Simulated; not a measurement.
A periodic model of amorphous silicon carbide (Si24C40):

```xyz
64
Lattice="8.4078 -0.0827 0.0168 -0.0827 8.9110 0.0057 0.0168 0.0057 8.5158" Properties=species:S:1:pos:R:3 pbc="T T T"
Si     7.6230     5.6250     1.4261
Si     4.3056     1.9735     6.0102
Si     0.2912     8.8331     1.5576
Si     6.1377     8.0745     2.1088
Si     5.1729     1.3426     0.6481
Si     0.9165     4.2920     3.3901
Si     4.5393     5.3632     5.0139
Si     3.7791     5.1530     2.1021
Si     2.3316     1.0089     0.4226
Si     1.8133     2.1492     3.5068
Si     7.0927     2.7363     1.9647
Si     4.5737     1.9715     2.7907
Si     6.2807     8.2310     6.0299
Si     7.7390     6.5501     3.8936
Si     7.4400     0.8537     4.4180
Si     1.3475     4.8488     5.8561
Si     3.2833     5.6966     7.8580
Si     1.2362     3.8296     0.3576
Si     8.3592     6.4957     7.5159
Si     1.2704     2.5615     6.1896
Si     7.5638     1.7928     7.5809
Si     6.7477     3.6124     5.0748
Si     2.6044     0.0990     4.3867
Si     3.0677     7.9194     1.8793
C      2.8726     2.3670     1.9808
C      7.9091     8.0135     5.0660
C      7.4161     0.8470     2.5175
C      3.0162     7.8036     6.6741
C      6.6525     5.2040     8.2451
C      2.6318     5.9555     4.8805
C      5.8567     3.4533     3.2997
C      6.3488     6.0923     2.7381
C      2.6045     1.7383     5.2653
C      1.7844     6.8798     2.6307
C      5.4504     0.6741     5.0553
C      4.2730     7.1418     7.0652
C      4.9344     3.7916     6.0462
C      4.5210     8.3370     2.8584
C      0.8787     8.4169     7.2149
C      0.9733     2.2105     8.0329
C      3.0831     3.5991     1.0888
C      5.8344     4.1057     8.4478
C      6.3873     2.7278     0.2172
C      0.3870     7.0774     2.3137
C      4.5388     4.1828     7.5585
C      4.7792     7.4023     8.4668
C      3.9487     6.5578     0.8264
C      1.4110     5.3531     7.6900
C      5.7345     8.4652     0.2827
C      6.5590     6.1373     7.1954
C      7.8363     2.1774     5.7099
C      5.4366     6.6016     6.2168
C      3.7702     3.1915     8.3248
C      3.8601     1.8467     7.9252
C      4.4309     0.3663     3.9342
C      0.0679     4.0850     1.7728
C      2.2128     7.4041     5.4635
C      8.1626     4.9379     4.7750
C      8.1952     8.3293     8.2327
C      6.8478     8.8478     7.7584
C      2.2932     5.6593     3.3162
C      2.2240     8.5120     7.6070
C      0.7095     7.7486     5.9267
C      5.2991     5.0106     3.2143
```

These are PBE, scalar-relativistic without spin-orbit coupling (plane waves to 420 eV, PAW) values and carry that method's errors.

It comes from a melt-quench run on a machine-learned potential (CHGNet), relaxed afterwards by DFT. The hot cell started wider than the set density and was brought back towards it in steps. It is the lowest in DFT energy of 2 quenches. It is a model cell: composition and starting density were chosen by hand, and all elements were melted together. No dispersion term was used. A short ab initio anneal came between quench and relaxation. Its density started from a set value of 3.00 and ended at 3.00 g/cm³. Cooling (nominally 430 K/ps over its main leg) ran many orders faster than in experiment, which tends to leave more defects and strain. One small periodic cell is one sample of the glass; other quenches scatter about these values. The volume was held where the preparation left it and the shape relaxed, at a PBE pressure of 0.7 GPa. Stress components on the final sampling reach 1.0 GPa. On a 2×2×2 Γ-centred mesh force components of up to 0.29 eV/Å stay, since the relaxation ran on one k-point at (1/4, 1/4, 1/4).

Neighbours within Si-Si 2.66 Å, Si-C 2.24 Å, C-C 1.80 Å count as bonded.

Question: Give the coordination numbers, mean bond lengths and angles.

Answer: 
```
Quantity                                                Value
-----------------------  ------------------------------------
Mean coordination of Si  4.46 (14 with 4, 9 with 5, 1 with 6)
Mean coordination of C             3.77 (9 with 3, 31 with 4)
Mean Si-C bond           1.936 Å (spread 0.070 Å, 87 counted)
Mean C-C bond            1.510 Å (spread 0.071 Å, 32 counted)
Mean Si-Si bond          2.471 Å (spread 0.126 Å, 10 counted)
Bond angle at Si                    mean 104.3°, spread 25.0°
Bond angle at C                     mean 110.1°, spread 14.2°
```
